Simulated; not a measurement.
Problem. Name crystals whose band gap lies between 0.56 and 0.88 eV and whose hole conductivity mass lies between 0.3 and 0.47 mₑ, by PBEsol, rigid bands.

Solution. Many crystals can fit; among those computed here:
- Ca₃PN (Pm-3m): 0.70 eV, 0.38 mₑ

Masses are for dilute carriers at 300 K, harmonic means over directions unless an axis is named. Spin-orbit coupling is left out.

Formula and space group known from diffraction (Crystallography Open Database), not checked to be the room-temperature form: Ca3PN (Pm-3m).
